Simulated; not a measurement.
Ag on the 1x1 (110) surface of bcc Ta, one in a 2x2 cell, energies for each (31.2 Å²). Energies are against an atom of fcc Ag, without zero-point or thermal terms; each row is named by its start.

Method: PBE (plane waves to 420 eV, PAW).

Which site binds most strongly?
A. bridge Ta-Ta (span 2.9 Å)
B. bridge Ta-Ta (span 3.3 Å)
C. top Ta

B, bridge Ta-Ta (span 3.3 Å). Adsorption energies: bridge Ta-Ta (span 3.3 Å) -0.42 eV; bridge Ta-Ta (span 2.9 Å) -0.13 eV; top Ta 0.31 eV.
